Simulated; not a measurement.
## 2 layers of TaS2-1T, started at antiparallel, no shift (facing S atop S, which symmetry holds and which is mostly a maximum against sliding)

Calculation: PBE+D3(BJ) (plane waves to 420 eV, PAW). Spin–orbit coupling is left out; the runs are not spin-polarised. The 1×1 cell keeps the layers undistorted, so the charge-density wave that real 1T-TaS2 forms (star-of-David clusters of Ta) is left out. Its k-point mesh 15×15×1, Fermi–Dirac width 0.05 eV. A dipole correction is on.

```
Property                                                                Value
-----------------------------------------------------------  ----------------
gap between facing atomic planes                                       3.27 Å
step of the vacuum level across the stack (top less bottom)           0.00 eV
interaction energy of the frozen layers                          -24.2 meV/Å²
interaction energy without the D3 term at this geometry           +3.9 meV/Å²
work functions of the lower and upper faces                  5.11 and 5.11 eV
```

```
CELL_PARAMETERS angstrom
      3.34533     0.00000     0.00000
     -1.67267     2.89714     0.00000
      0.00000     0.00000    26.73400
ATOMIC_POSITIONS crystal
  S  0.66667 0.33333 0.32365
  Ta 0.00000 0.00000 0.38143
  S  0.33333 0.66667 0.43883
  S  0.33333 0.66667 0.56119
  Ta 0.00000 0.00000 0.61859
  S  0.66667 0.33333 0.67637
```
